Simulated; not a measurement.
**The (110) surface of bcc Nb in its 1x1 cell, outermost plane spacing 2.34 Å in the ideal cut**

Method: PBE (plane waves to 420 eV, PAW).

Set-up: 6 atoms, 11.7 Å thick at the start; mesh 14x14x1; 0.1 eV smearing; dipole correction on; all atoms relaxed; start symmetry kept, larger cells not searched; no spin, no spin-orbit, no U.

The surface energy (mean of both faces) comes out as 2.08 J/m², the surface energy before relaxation comes out as 2.12 J/m² and the work function of the top face comes out as 4.49 eV. The energy released by relaxation is 0.043 eV. The cost comes out as around 90 core-seconds (rough).
